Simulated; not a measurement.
The slab is wurtzite AlN(10-10), 3x2 cell, 3 double layers, lowest double layer fixed; cell 9.3 x 10.0 Å; two cation sites carry OH and two anion sites H; about 6 Å thick over the host's atoms, 24 atoms held. Level of theory: PBE-D3(BJ) (plane waves to 420 eV, PAW). k mesh 1 x 1 x 1. The slab states were run without spin polarisation. Results hold for this slab, coverage and mesh. Energies are static: no zero-point or thermal part. Each state was relaxed from one prepared geometry.

One H2O a cell is brought to the surface left by an earlier step (B2H6 exchanges a ligand with a surface O-H group and H2 forms), after H2 has left. Relaxed result near the molecule:

```
atom     x (Å)  y (Å)   z (Å)
------  ------  -----  ------
N(0)     0.008  1.850   7.187
Al(2)    1.548  2.473   6.412
N(3)     1.558  4.369   6.363
N(12)    0.010  6.839   7.234
Al(13)   0.005  5.036   7.135
N(24)    3.106  1.884   7.180
Al(37)   3.106  4.907   7.276
N(51)   -1.556  4.371   6.377
N(60)    6.230  6.835   7.204
Al(61)   6.222  4.916   7.294
O(72)    2.981  4.541   8.987
O(74)    6.205  4.682   9.037
H(75)    6.031  3.778   9.337
H(76)    3.171  7.088   8.223
H(77)    6.185  7.135   8.191
B(a0)    2.248  3.852   9.850
B(a1)    0.430  3.837   9.756
H(a2)    1.221  3.014   9.226
H(a3)    1.126  4.642  10.426
H(a5)    2.667  3.217  10.785
H(a6)   -0.151  4.520   8.912
H(a7)   -0.308  3.240  10.480
O(b0)    5.094  7.004   9.913
H(b1)    5.293  7.207  10.839
H(b2)    5.408  6.064   9.779
```

Q: What is the adsorption energy against the free H2O and the slab before, and how much of it is dispersion?

A: -0.73 eV (negative: bound); the D3 term gives -0.16 eV of it. Its closest contacts to the rest of the cell: H(b2)...O(74) 1.76 Å, O(b0)...H(77) 2.04 Å, H(b2)...H(77) 2.07 Å.
